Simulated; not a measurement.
Consider interstitial F in theta Al2O3, charge state -1. The step: one F atom jumps by itself; the atom moves 2.22 Å along (-0.11, -0.50, -0.24) of the unit cell; the moving atom starts with neighbours 2 Al at 1.82; O at 2.22, 2 O at 2.27, O at 2.34, 2 O at 2.35 Å and ends with 2 Al at 1.82; O at 2.22, 2 O at 2.27, O at 2.34, 2 O at 2.35 Å. DFT values are from the program (plane-wave PAW, 420 eV unless said) in a cell of 120 host sites, spin-restricted, static, with no finite-size correction. The host's phase is taken as given; its stability against other phases was not computed. The charge state is imposed; whether it is stable for some Fermi level was not computed. Sites that were not tried may lie lower. For the PBE band: the check of the saddle point's order was inconclusive, and it lies on a symmetry element of the cell, where a band can be held.

```csv
Level,Forward barrier (eV),Cost of the band or of the saddle's single point
"CHGNet universal potential (has no charge state), its own band",0.44,-
"PBE, the Γ point alone, band relaxed",0.62,roughly 40 core-minutes
"PBE, a 2×2×2 k-point mesh shifted by half a step, same geometries",0.64,roughly 5 core-minutes
"r2SCAN at 500 eV, the Γ point alone, same geometries",___,very roughly 120 core-seconds
```

**Question.** Fill in the missing entries.

**Answer.** 
- r2SCAN at 500 eV, the Γ point alone, same geometries, Forward barrier (eV): 0.75

The program is an electronic-structure code.
